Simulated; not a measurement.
Structure of amorphous Si$_{24}$Te$_{36}$ (periodic cell): The frame is taken from the quench, at a set temperature of 300 K (mean kinetic temperature of the stretch 308 K), run with the CHGNet potential and a short-range wall. The volume is set by the preparation, not predicted. It is a model cell: composition and starting density were chosen by hand, and all elements were melted together. Levels lie close to the Fermi energy in this frame, and no moments were tried. The stretch lasted under a few ps.

```yaml
crystal:
  lattice:
    - [12.23490, 0.00000, 0.00000]
    - [0.00000, 12.23490, 0.00000]
    - [0.00000, 0.00000, 12.23490]
  atoms:
    - { symbol: Si, position: [0.21554, 0.37997, 0.56307] }
    - { symbol: Si, position: [0.51743, 0.60679, 0.84665] }
    - { symbol: Si, position: [0.78369, 0.95551, 0.39302] }
    - { symbol: Si, position: [0.41417, 0.64323, 0.43284] }
    - { symbol: Si, position: [0.15404, 0.48290, 0.17903] }
    - { symbol: Si, position: [0.94169, 0.97162, 0.73148] }
    - { symbol: Si, position: [0.27733, 0.88901, 0.25932] }
    - { symbol: Si, position: [0.85783, 0.02777, 0.22385] }
    - { symbol: Si, position: [0.02806, 0.41414, 0.66288] }
    - { symbol: Si, position: [0.84295, 0.89537, 0.57251] }
    - { symbol: Si, position: [0.27478, 0.73866, 0.99251] }
    - { symbol: Si, position: [0.29284, 0.21441, 0.84261] }
    - { symbol: Si, position: [0.24528, 0.56090, 0.50151] }
    - { symbol: Si, position: [0.13334, 0.28812, 0.40557] }
    - { symbol: Si, position: [0.56881, 0.55626, 0.51167] }
    - { symbol: Si, position: [0.75085, 0.18194, 0.13223] }
    - { symbol: Si, position: [0.01252, 0.42064, 0.06097] }
    - { symbol: Si, position: [0.83262, 0.08470, 0.83515] }
    - { symbol: Si, position: [0.71809, 0.78630, 0.32656] }
    - { symbol: Si, position: [0.75975, 0.75459, 0.67400] }
    - { symbol: Si, position: [0.38264, 0.72020, 0.25899] }
    - { symbol: Si, position: [0.96020, 0.22057, 0.64843] }
    - { symbol: Si, position: [0.30912, 0.60882, 0.12183] }
    - { symbol: Si, position: [0.96632, 0.18758, 0.46135] }
    - { symbol: Te, position: [0.11430, 0.61552, 0.33581] }
    - { symbol: Te, position: [0.74736, 0.99164, 0.01594] }
    - { symbol: Te, position: [0.31366, 0.67806, 0.79770] }
    - { symbol: Te, position: [0.27789, 0.96318, 0.45359] }
    - { symbol: Te, position: [0.66554, 0.94052, 0.72409] }
    - { symbol: Te, position: [0.57930, 0.76399, 0.18336] }
    - { symbol: Te, position: [0.41544, 0.00088, 0.13739] }
    - { symbol: Te, position: [0.70604, 0.69736, 0.88282] }
    - { symbol: Te, position: [0.03049, 0.87089, 0.47551] }
    - { symbol: Te, position: [0.35783, 0.27290, 0.42337] }
    - { symbol: Te, position: [0.12321, 0.09688, 0.65912] }
    - { symbol: Te, position: [0.40372, 0.88306, 0.94634] }
    - { symbol: Te, position: [0.50636, 0.44577, 0.34453] }
    - { symbol: Te, position: [0.54829, 0.46051, 0.69328] }
    - { symbol: Te, position: [0.41296, 0.11142, 0.70950] }
    - { symbol: Te, position: [0.47224, 0.82852, 0.51831] }
    - { symbol: Te, position: [0.74481, 0.21454, 0.68013] }
    - { symbol: Te, position: [0.76396, 0.61912, 0.47542] }
    - { symbol: Te, position: [0.16305, 0.11443, 0.96979] }
    - { symbol: Te, position: [0.88171, 0.50246, 0.79044] }
    - { symbol: Te, position: [0.83156, 0.40304, 0.15953] }
    - { symbol: Te, position: [0.91838, 0.41398, 0.46931] }
    - { symbol: Te, position: [0.03379, 0.60713, 0.96926] }
    - { symbol: Te, position: [0.48323, 0.23501, 0.90108] }
    - { symbol: Te, position: [0.12234, 0.85337, 0.09434] }
    - { symbol: Te, position: [0.48338, 0.53376, 0.03735] }
    - { symbol: Te, position: [0.28769, 0.33300, 0.20977] }
    - { symbol: Te, position: [0.88718, 0.79948, 0.18851] }
    - { symbol: Te, position: [0.03429, 0.14565, 0.24992] }
    - { symbol: Te, position: [0.12409, 0.67824, 0.64402] }
    - { symbol: Te, position: [0.58578, 0.01623, 0.39289] }
    - { symbol: Te, position: [0.99222, 0.82737, 0.86619] }
    - { symbol: Te, position: [0.75790, 0.25146, 0.43978] }
    - { symbol: Te, position: [0.20502, 0.39287, 0.79909] }
    - { symbol: Te, position: [0.55541, 0.22841, 0.13677] }
    - { symbol: Te, position: [0.93588, 0.24583, 0.92934] }
```

Level of theory: PBE-D3(BJ), scalar-relativistic without spin-orbit coupling, PAW (unnamed code default set, large-core Te) (plane waves to 420 eV). Sampling: one k-point at (1/4, 1/4, 1/4); Fermi-Dirac width 0.05 eV; no spin polarisation. One k-point is coarse where levels lie close to the Fermi energy, as here: forces can move by some tenths of an eV/Å on a denser mesh.

Question: What static pressure (without the ions' kinetic part) does the frame have on this sampling and cutoff?

Answer: -7.1 kbar

Question: What forces act on the atoms?

Answer: 
| atom | Fx | Fy | Fz |
|---|---|---|---|
| Si1 | -0.41 | -0.08 | 0.27 |
| Si2 | -0.03 | 0.46 | -0.18 |
| Si3 | -0.53 | 0.28 | 0.52 |
| Si4 | -0.37 | -0.09 | 0.17 |
| Si5 | 0.61 | 0.73 | -0.11 |
| Si6 | 0.50 | 0.00 | -1.00 |
| Si7 | 0.21 | -0.61 | -0.92 |
| Si8 | -0.21 | -0.22 | 0.02 |
| Si9 | -0.21 | -0.66 | -0.15 |
| Si10 | 0.96 | 0.86 | 0.55 |
| Si11 | -0.95 | 0.25 | 0.32 |
| Si12 | -1.00 | -0.63 | -0.18 |
| Si13 | -0.36 | 0.81 | -0.14 |
| Si14 | -0.30 | 0.23 | 0.46 |
| Si15 | -0.16 | 0.07 | -0.04 |
| Si16 | 0.93 | -0.13 | 0.13 |
| Si17 | -0.14 | -0.13 | 0.37 |
| Si18 | -0.89 | -0.11 | 0.44 |
| Si19 | 1.08 | -0.19 | 0.28 |
| Si20 | -0.13 | 0.00 | 0.62 |
| Si21 | 0.01 | 0.32 | 0.27 |
| Si22 | 0.17 | 1.02 | 0.77 |
| Si23 | -0.48 | -0.84 | -0.12 |
| Si24 | 0.18 | -0.10 | -0.81 |
| Te25 | -0.04 | 0.14 | 0.65 |
| Te26 | 0.14 | 0.61 | -0.43 |
| Te27 | 0.72 | 0.13 | -0.50 |
| Te28 | 0.03 | 0.06 | 0.10 |
| Te29 | -0.12 | 0.03 | -0.42 |
| Te30 | -0.30 | -0.27 | -0.24 |
| Te31 | -0.30 | 0.43 | 0.64 |
| Te32 | -0.27 | -0.21 | -0.10 |
| Te33 | -0.08 | -0.79 | -0.30 |
| Te34 | 0.26 | -0.73 | 0.96 |
| Te35 | -0.16 | -0.75 | 0.65 |
| Te36 | 0.82 | 0.44 | -0.64 |
| Te37 | 0.59 | 0.06 | -0.04 |
| Te38 | -0.20 | -0.24 | 0.09 |
| Te39 | -0.26 | 0.09 | -0.52 |
| Te40 | 0.05 | 0.43 | 0.14 |
| Te41 | 0.19 | -0.08 | 0.61 |
| Te42 | -0.29 | 0.74 | -0.21 |
| Te43 | -0.31 | 0.01 | 0.14 |
| Te44 | 0.35 | 0.09 | -0.01 |
| Te45 | -0.25 | -0.09 | 0.19 |
| Te46 | 0.62 | 0.57 | -0.42 |
| Te47 | -0.45 | -1.05 | -0.38 |
| Te48 | 1.34 | 0.06 | 0.33 |
| Te49 | 0.42 | 0.17 | 0.39 |
| Te50 | 0.38 | -1.00 | 0.12 |
| Te51 | 0.19 | -0.66 | -0.92 |
| Te52 | -0.56 | -0.19 | 0.41 |
| Te53 | -0.08 | -0.51 | 0.10 |
| Te54 | -0.28 | -0.20 | -0.95 |
| Te55 | -0.07 | 0.78 | 0.33 |
| Te56 | -0.25 | 0.36 | -0.51 |
| Te57 | -1.00 | -0.68 | -0.77 |
| Te58 | 0.13 | 0.54 | -0.23 |
| Te59 | -0.40 | 0.55 | 0.69 |
| Te60 | 0.97 | -0.08 | -0.42 |
(forces in eV/Å)
